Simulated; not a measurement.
**A computed series for TiB2: response to strain**

Take TiB$_{2}$ (space group P6/mmm, No. 191; a = 2.994 Å, c = 3.160 Å) as the base. Axes: x lies along a and z along c of the hexagonal cell.

Strains are applied to the cell and any free atomic positions relax.

The values are results of LDA (plane waves to 420 eV, PAW, no spin-orbit coupling), not measurements.

Notes on the quantities. pressure: mean of the normal stresses, compression positive; energy relative to the base: free energy F.

```csv
case,pressure,volume per atom,energy relative to the base
base,0.0 GPa,8.18 Å³,0 meV/atom
uniaxial strain ε_xx = −3.00 %,9.9 GPa,7.93 Å³,+17 meV/atom
uniaxial strain ε_xx = −2.00 %,6.4 GPa,8.01 Å³,+7.5 meV/atom
uniaxial strain ε_xx = −1.50 %,4.7 GPa,8.05 Å³,+4.2 meV/atom
uniaxial strain ε_xx = −1.00 %,3.1 GPa,8.09 Å³,+1.8 meV/atom
uniaxial strain ε_xx = −0.50 %,1.5 GPa,8.13 Å³,+0.5 meV/atom
uniaxial strain ε_xx = +0.50 %,-1.5 GPa,8.22 Å³,+0.4 meV/atom
uniaxial strain ε_xx = +1.00 %,-2.9 GPa,8.26 Å³,+1.8 meV/atom
uniaxial strain ε_xx = +1.50 %,-4.3 GPa,8.30 Å³,?
uniaxial strain ε_xx = +2.00 %,-5.6 GPa,8.34 Å³,?
```

**Question.** Complete the table.

**Answer.** 
- uniaxial strain ε_xx = +1.50 %, energy relative to the base: +3.9 meV/atom
- uniaxial strain ε_xx = +2.00 %, energy relative to the base: +6.9 meV/atom

A case with no gap was solved on a k-mesh chosen for an insulator, which is coarse for it. Without a gap, meshes like the base's 13×13×10 leave anisotropic stresses uncertain by several tenths of a GPa, and small strain energies with them. No phonon test of stability was made. All final runs are without spin polarisation.

The program is a first-principles code.
